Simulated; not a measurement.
# P, response to strain

Base system: black phosphorus (space group Cmce, No. 64; layered, stacked along the Cartesian y axis; relaxed with 0.1 eV smearing). At this level the cell shrinks strongly along z, from 4.38 Å at the start to 3.82 Å, and ends much denser than real black phosphorus; the strains are relative to this compressed cell.

```yaml
crystal:
  lattice:
    - [1.67551, -4.94381, 0.00000]
    - [1.67551, 4.94381, 0.00000]
    - [0.00000, 0.00000, 3.81917]
  atoms:
    - { symbol: P, position: [0.88864, 0.11136, 0.05630] }
    - { symbol: P, position: [0.11136, 0.88864, 0.94370] }
    - { symbol: P, position: [0.38864, 0.61136, 0.44370] }
    - { symbol: P, position: [0.61136, 0.38864, 0.55630] }
```

Cartesian axes are those of the cell as printed.

Strains are applied to the cell and any free atomic positions relax.

Method: PBEsol-D3(BJ)/PAW, no spin-orbit coupling, earlier PAW set.

Candidates:
(a) strain tensor (xx, yy, zz, yz, xz, xy) = (−2.01, +0.53, −0.26, −0.47, −0.94, −0.43) %
(b) isotropic strain −3.57 %
(c) strain tensor (xx, yy, zz, yz, xz, xy) = (−0.59, +0.82, +1.01, −0.67, −0.09, +0.92) %

Notes on the quantities. energy relative to the base: free energy F.

Q: Order them by energy relative to the base, lowest first.

A: (c) strain tensor (xx, yy, zz, yz, xz, xy) = (−0.59, +0.82, +1.01, −0.67, −0.09, +0.92) % (+1.0 meV/atom), (a) strain tensor (xx, yy, zz, yz, xz, xy) = (−2.01, +0.53, −0.26, −0.47, −0.94, −0.43) % (+5.6 meV/atom), (b) isotropic strain −3.57 % (+33 meV/atom)…

Stability against distortions was not tested.
